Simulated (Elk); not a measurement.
Worked example: self-consistent single point of W (Im-3m, 1 atom in the cell) in Elk.

Method: Elk with PBE, all-electron FP-LAPW, Elk's shipped species files, APW+lo basis with extra local orbitals.

```yaml
crystal:
  lattice:
    - [-1.57210, 1.57210, 1.57210]
    - [1.57210, -1.57210, 1.57210]
    - [1.57210, 1.57210, -1.57210]
  atoms:
    - { symbol: W, position: [0.00000, 0.00000, 0.00000] }
```

Reference input (self-consistent single point, DFT, PBE, all-electron FP-LAPW, Elk's shipped species files, APW+lo basis with extra local orbitals): xctype = 20; rgkmax = 8; stype = 3; swidth = 0.00367493 Ha; ngridk = 7 7 7; gmaxvr = 14 1/bohr; nxlo = 2; lorbcnd = true; rmtscf = 0.86; lmaxi = 2. This run's input differs from it in these lines:

```diff
@@ -25,6 +25,6 @@
 stype
-  3
+  0
 
 swidth
-  0.00367493
+  0.000367493
 
@@ -42,3 +42,3 @@
 ngridk
-  7 7 7
+  12 12 12
```

Output (repeated stretches shortened):

```
│ Self-consistent loop started │
│ Loop number : 1 │
 total energy                :     -16166.5811949
│ Loop number : 2 │
 total energy                :     -16166.7888948
RMS change in Kohn-Sham potential (target) :   0.1585140500     (  0.1000000000E-05)
Absolute change in total energy (target)   :   0.2076998616     (  0.1000000000E-03)
│ Loop number : 3 │
 total energy                :     -16166.9712964
RMS change in Kohn-Sham potential (target) :   0.1524307729     (  0.1000000000E-05)
Absolute change in total energy (target)   :   0.2343265710     (  0.1000000000E-03)
│ Loop number : 4 │
   [... lines left out ...]
Absolute change in total energy (target)   :   0.1320900537E-03 (  0.1000000000E-03)
│ Loop number : 14 │
 total energy                :     -16166.2553720
RMS change in Kohn-Sham potential (target) :   0.8911412000E-06 (  0.1000000000E-05)
Absolute change in total energy (target)   :   0.1343371623E-03 (  0.1000000000E-03)
│ Loop number : 15 │
 total energy                :     -16166.2553949
RMS change in Kohn-Sham potential (target) :   0.1609527991E-06 (  0.1000000000E-05)
Absolute change in total energy (target)   :   0.5650181993E-04 (  0.1000000000E-03)
Convergence targets achieved

│ Loop number : 16 │

Energies :
 Fermi                       :     0.574044721404
 total energy                :     -16166.2553981

Density of states at Fermi energy :    126.5948838
 (states/Hartree/unit cell)

Estimated indirect band gap :   0.8015110735E-04
 from k-point     12 to k-point     29
Estimated direct band gap   :   0.2124408382E-01
 at k-point     60

Charges :
 core                        :    46.00000000
 valence                     :    28.00000000
 interstitial                :    2.239399322
 muffin-tins (core leakage)
  species :    1 (W)
   atom    1                 :    71.76060068     (  0.2097238038E-05)
 total in muffin-tins        :    71.76060068
 total calculated charge     :    73.99750636
 total charge                :    74.00000000
 error                       :   0.2493642043E-02

│ Self-consistent loop stopped │
```

The run converged in 16 iterations. The count includes the last loop, which Elk runs after its targets are met. 

The starting cell has typed, rounded lattice constants, without a prior relaxation at this level. Its lattice was rescaled by up to half a per cent. Spin-orbit coupling is off. Spin polarisation is off. Values depend on the basis (sphere radii, cutoffs, local orbitals), which need not be converged. The log's line on a gap gives a spacing of levels on this mesh, which the program prints for metals too. Its density of states at the Fermi energy is an artefact of the narrow smearing on this mesh, which counts only the few levels that happen to lie there, and isn't a converged value for tungsten.
